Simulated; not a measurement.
## Magnetic orders in Mn3GaN

Base system: Mn$_{3}$GaN in the anti-perovskite structure (space group Pm-3m, No. 221; a = 3.7225 Å; ferromagnetic).

Each order is relaxed in cell and atoms; arrows give the starting signs on the magnetic atoms.

Level of theory: PBEsol, no SOC.

Notes on the quantities. energy relative to the base: σ→0; to 0.01 eV only: unlike meshes or grids; space group: of the atoms, moments ignored.

```csv
variant,energy relative to the base,volume per atom,space group
base,0.00 eV/atom,10.32 Å³,Pm-3m (No. 221)
non-magnetic,+0.06 eV/atom,10.22 Å³,Pm-3m (No. 221)
"↑↓↑↓↑↓ start, q = (0, 1/2, 1/2), 10 atoms",[?],[?],[?]
"↑↓↑↓↑↓ start, q = (1/2, 1/2, 1/2), 10 atoms",0.00 eV/atom,10.42 Å³,R-3m (No. 166)
```

### Question
Complete the table.

### Answer

- ↑↓↑↓↑↓ start, q = (0, 1/2, 1/2), 10 atoms, energy relative to the base: +0.02 eV/atom
- ↑↓↑↓↑↓ start, q = (0, 1/2, 1/2), 10 atoms, volume per atom: 10.43 Å³
- ↑↓↑↓↑↓ start, q = (0, 1/2, 1/2), 10 atoms, space group: Amm2 (No. 38)

Other magnetic orders, which the real material may have, were not ruled out. No phonon test of stability was made. Spin-polarised in the final run: base, ↑↓↑↓↑↓ start, q = (0, 1/2, 1/2), 10 atoms and ↑↓↑↓↑↓ start, q = (1/2, 1/2, 1/2), 10 atoms; the other runs are not.
